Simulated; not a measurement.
The parent structure is CdTe in the zinc blende structure (space group F-43m, No. 216; a = 6.618 Å). Axes: x, y, z lie along the cube axes.

The values are results of PBE (plane waves to 420 eV, PAW, no SOC), not measurements.

Before the change:

| Property | Result |
|---|---|
| Valence-band top at Γ | 0.00, 0.00, 0.00 eV |
| Valley order | Γ 0.59 eV; L along ⟨111⟩ 1.76 eV |

It is then changed as follows: biaxial strain −2.50 %, plane normal [111], relaxed out of plane (Cartesian); in-plane vectors clamped, the third vector and the atoms free.

### Question
Predict the new energy relative to the base, in-plane stress, valence-band top at Γ and valley order.

### Answer
The energy increases by 9.6 meV/atom; the mean in-plane stress (compression positive) amounts to +1.7 GPa; the valence-band top at Γ (three highest levels, from the VBM) becomes 0.00, 0.00, -0.25 eV (base: 0.00, 0.00, 0.00 eV); the valley order (the lowest conduction-band minima on the path, energy above the VBM, named in the base's zone) becomes Γ 0.58 eV; L along [1-11] 1.61 eV; L along [111] 2.02 eV (base: Γ 0.59 eV; L along ⟨111⟩ 1.76 eV).

Spin-orbit coupling, missing from the scalar runs, can matter with Te. The levels and masses belong to the bands next to the band gap. No phonon test of stability was made.

The program is an electronic-structure code.
